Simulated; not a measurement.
## Response to strain in BaZrO3

The reference is BaZrO3 in the cubic perovskite structure (space group Pm-3m, No. 221).

```xyz
5
Lattice="4.2272 0.0000 0.0000 0.0000 4.2272 0.0000 0.0000 0.0000 4.2272" Properties=species:S:1:pos:R:3 pbc="T T T"
Ba     0.0000     0.0000     0.0000
Zr     2.1136     2.1136     2.1136
O      2.1136     0.0000     2.1136
O      0.0000     2.1136     2.1136
O      2.1136     2.1136     0.0000
```

Cartesian axes are those of the cell as printed.

Strains are applied to the cell and any free atomic positions relax; under biaxial strain the out-of-plane vector relaxes too.

Calculations: Kohn–Sham DFT with the PBE functional, run with PAW and 420 eV plane waves, spin-orbit coupling left out.

Notes on the quantities. energy relative to the base: free energy F.

| change | electron mass | band gap | energy relative to the base | out-of-plane strain |
|---|---|---|---|---|
| base | – | 3.18 eV | 0 meV/atom | – |
| biaxial strain +0.50 %, plane normal [111], relaxed out of plane | 0.57 mₑ out of plane, 0.48 mₑ in plane (at Γ) | 3.12 eV | ___ | -0.35 % |
| biaxial strain +1.00 %, plane normal [111], relaxed out of plane | 0.57 mₑ out of plane, 0.48 mₑ in plane (at Γ) | ___ | +2.6 meV/atom | -0.70 % |
| biaxial strain +1.50 %, plane normal [111], relaxed out of plane | 0.56 mₑ out of plane, 0.48 mₑ in plane (at Γ) | 2.99 eV | +5.9 meV/atom | -1.03 % |
| biaxial strain +2.00 %, plane normal [111], relaxed out of plane | 0.56 mₑ out of plane, 0.48 mₑ in plane (at Γ) | ___ | +10 meV/atom | -1.36 % |
| biaxial strain +2.50 %, plane normal [111], relaxed out of plane | 0.55 mₑ out of plane, 0.48 mₑ in plane (at Γ) | ___ | +16 meV/atom | -1.67 % |

Problem. What belongs in the blanks?

Solution. 
- biaxial strain +0.50 %, plane normal [111], relaxed out of plane, energy relative to the base: +0.6 meV/atom
- biaxial strain +1.00 %, plane normal [111], relaxed out of plane, band gap: 3.05 eV
- biaxial strain +2.00 %, plane normal [111], relaxed out of plane, band gap: 2.92 eV
- biaxial strain +2.50 %, plane normal [111], relaxed out of plane, band gap: 2.86 eV

Masses are band curvatures over ±0.01 Å⁻¹ around the edge. No phonon test of stability was made.
